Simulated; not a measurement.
Starting structure for the (100) surface of silicon, 1x1 canted dihydride (bottom of the slab: dihydride, held).

```yaml
crystal:
  lattice:
    - [3.86787, 0.00000, 0.00000]
    - [0.00000, 3.86787, 0.00000]
    - [0.00000, 0.00000, 28.00000]
  atoms:
    - { symbol: Si, position: [0.50000, 0.00000, 0.32034] }
    - { symbol: Si, position: [0.50000, 0.50000, 0.36918] }
    - { symbol: Si, position: [0.00000, 0.50000, 0.41802] }
    - { symbol: Si, position: [0.00000, 0.00000, 0.46686] }
    - { symbol: Si, position: [0.50000, 0.00000, 0.51570] }
    - { symbol: Si, position: [0.50000, 0.50000, 0.56454] }
    - { symbol: Si, position: [0.00000, 0.50000, 0.61338] }
    - { symbol: Si, position: [0.00000, 0.00000, 0.66222] }
    - { symbol: H, position: [0.79395, 0.00000, 0.28650] }
    - { symbol: H, position: [0.20605, 0.00000, 0.28650] }
    - { symbol: H, position: [0.09280, 0.00000, 0.71350] }
    - { symbol: H, position: [0.63884, 0.00000, 0.67968] }
```

Calculation: PBE (plane waves to 420 eV, PAW).

Model: 12-atom slab, 12.0 Å thick at the start with caps and adatoms (thin: gaps and levels are the slab's own), 7x7x1 mesh, Fermi-Dirac 0.025 eV, dipole correction, 4 atoms held, the rest relaxed; held to the start's symmetry, so lower structures may exist; no spin, no spin-orbit, no U. Held atoms (counted from 1): 1, 2, 9, 10.

Task: Which atoms move most when this structure relaxes, how far, and what energy is gained?

Result: the energy falls by 0.33 eV. In PBE it is, or lies within 0.01 eV a 1x1 cell of, the lowest of the 2 structures of its composition computed so far; subsurface sites and larger cells were not tried. Moves over a fifth of the largest (Å, atoms counted from 1):

| atom | Δx | Δy | Δz |
|---|---|---|---|
| H12 | -0.39 | 0.00 | -0.38 |
| Si8 | -0.30 | 0.00 | -0.09 |
| H11 | -0.09 | 0.00 | -0.14 |

Path of the relaxation:

| step | E − E_final (eV) | largest force component (eV/Å) |
|---|---|---|
| 1 | 0.329 | 0.924 |
| 2 | 0.063 | 0.362 |
| 3 | 0.011 | 0.163 |
| 4 | 0.004 | 0.059 |
| 5 | 0.001 | 0.029 |
| 6 | 0.000 | 0.020 |
